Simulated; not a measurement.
Structures of equal composition on the (113) surface of germanium: 1 pair of surface atoms bonded, Cl on a paired Ge at depth 0.0 Å, H on the other 3 dangling bonds; 1 pair of surface atoms bonded, Cl on a one-bond Ge at depth 0.4 Å, H on the other 3 dangling bonds. The slabs share one bottom face, and each structure is named by its start. These are constructed structures in small cells; real faces may alloy, dewet or reconstruct in larger ones, and not all known structures of the face are among them. Slabs of about 14 Å with all that they carry, Fermi-Dirac smearing of 0.025 eV. Bottom of the slabs: built like the top, H on every dangling bond, free. Relaxed from the named starts with such symmetry as they have, on meshes of like density; energies extrapolated to zero smearing; no spin-orbit coupling, no U. Spin-polarised runs, if any, are marked in brackets, and their order is one that fits the cell; the others ran without spin. Where a second, spin-polarised start was run, the lower counts.

Method: PBE (plane waves to 420 eV, PAW).

### Question
Put the candidates in order of energy per 1x1 cell, lowest first, for PBE.

### Answer
1 pair of surface atoms bonded, Cl on a one-bond Ge at depth 0.4 Å, H on the other 3 dangling bonds (0.000 eV, gap 0.73 eV on the mesh), 1 pair of surface atoms bonded, Cl on a paired Ge at depth 0.0 Å, H on the other 3 dangling bonds (0.013 eV, gap 0.77 eV on the mesh)
